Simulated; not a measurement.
Surface energy of the (111) face (lowest termination tried) of fluorite CoSi2 at several levels of theory

No measured value is used here.

| level (code) | value (J/m²) |
|---|---|
| PBE | 1.48 |
| PBEsol | 1.74 |
| r²SCAN | … |

**Question.** Complete the blanks.

**Answer.** 
- r²SCAN, value (J/m²): 1.71

Computed faces are unreconstructed. Each level is taken at its own relaxed cell. The program's density-functional and Hartree–Fock values are scalar-relativistic unless marked +SOC, with PAW data made under PBE.
